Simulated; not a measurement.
Step 1 of the relaxation of Sn vacancy in beta tin, charge 0: positions (Å) and forces (eV/Å). The numbers are results of PBE, PAW (plane waves to 420 eV), not measurements. 5×5×3 Γ-centred k-points, no spin polarisation. The relaxation began from host sites. No random moves were made, so the site's symmetry is held.

```
31
Lattice="5.9351 5.9351 0.0000 -5.9351 5.9351 0.0000 0.0000 0.0000 12.9045" Properties=species:S:1:pos:R:3:forces:R:3 pbc="T T T"
Sn    -2.9676     2.9676     1.6131    0.0000    0.0000   -0.0073
Sn     0.0000     2.9676     0.8065    0.0000    0.0534   -0.1694
Sn    -2.9676     5.9351     2.4196   -0.1636    0.0000   -0.0882
Sn     2.9676     2.9676     1.6131    0.0000    0.0000   -0.0073
Sn     0.0000     5.9351     0.0000    0.0000    0.0000    0.0000
Sn     2.9676     5.9351     2.4196    0.1636    0.0000   -0.0882
Sn     0.0000     8.9027     0.8065    0.0000   -0.0534   -0.1694
Sn     0.0000     0.0000     3.2261    0.0000    0.0000   -0.0600
Sn    -2.9676     2.9676     4.8392    0.0000    0.0000    0.0079
Sn     0.0000     2.9676     4.0326    0.0000   -0.0247    0.0288
Sn    -2.9676     5.9351     5.6457   -0.0145    0.0000    0.0108
Sn     2.9676     2.9676     4.8392    0.0000    0.0000    0.0079
Sn     0.0000     5.9351     3.2261    0.0000    0.0000   -0.0674
Sn     2.9676     5.9351     5.6457    0.0145    0.0000    0.0108
Sn     0.0000     8.9027     4.0326    0.0000    0.0247    0.0288
Sn     0.0000     0.0000     6.4522    0.0000    0.0000    0.0000
Sn    -2.9676     2.9676     8.0653    0.0000    0.0000   -0.0079
Sn     0.0000     2.9676     7.2588    0.0000   -0.0145   -0.0108
Sn    -2.9676     5.9351     8.8718   -0.0247    0.0000   -0.0288
Sn     2.9676     2.9676     8.0653    0.0000    0.0000   -0.0079
Sn     0.0000     5.9351     6.4522    0.0000    0.0000    0.0000
Sn     2.9676     5.9351     8.8718    0.0247    0.0000   -0.0288
Sn     0.0000     8.9027     7.2588    0.0000    0.0145   -0.0108
Sn     0.0000     0.0000     9.6784    0.0000    0.0000    0.0600
Sn    -2.9676     2.9676    11.2914    0.0000    0.0000    0.0073
Sn     0.0000     2.9676    10.4849    0.0000   -0.1636    0.0882
Sn    -2.9676     5.9351    12.0979    0.0534    0.0000    0.1694
Sn     2.9676     2.9676    11.2914    0.0000    0.0000    0.0073
Sn     0.0000     5.9351     9.6784    0.0000    0.0000    0.0674
Sn     2.9676     5.9351    12.0979   -0.0534    0.0000    0.1694
Sn     0.0000     8.9027    10.4849    0.0000    0.1636    0.0882
```

The cell's energy here lies 0.051 eV above the relaxed end, reached after 3 steps.
